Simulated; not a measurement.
AlAs, response to strain

Start from AlAs in the zinc blende structure (space group F-43m, No. 216; a = 5.6780 Å). Axes: x, y, z lie along the cube axes.

Strains are applied to the cell and any free atomic positions relax; under biaxial strain the out-of-plane vector relaxes too.

Levels (PAW): r2SCAN (500 eV, no spin-orbit coupling); HSE06 (420 eV, no SOC).

Band gaps by level, all at the geometries relaxed with r2SCAN:

```csv
case,r2SCAN,HSE06
base,1.82 eV,2.09 eV
"biaxial strain −3.06 %, plane normal [001], relaxed out of plane",1.55 eV,1.82 eV
"biaxial strain +0.74 %, plane normal [001], relaxed out of plane",1.73 eV,2.01 eV
"biaxial strain +2.42 %, plane normal [110], relaxed out of plane",1.65 eV,(withheld)
tensor shear ε_yz = −0.86 %,1.72 eV,(withheld)
tensor shear ε_xy = −2.71 %,1.41 eV,1.70 eV
```

**Question.** Complete the table.

**Answer.** 
- biaxial strain +2.42 %, plane normal [110], relaxed out of plane, HSE06: 1.94 eV
- tensor shear ε_yz = −0.86 %, HSE06: 2.00 eV

A biaxial case was relaxed in a doubled cell and then solved in the primitive one. Single points use the geometry relaxed with r2SCAN. The hybrid gap comes from the SCF mesh plus the semilocal run's edge points and a few special points and is an upper bound. Stability against distortions was not tested.
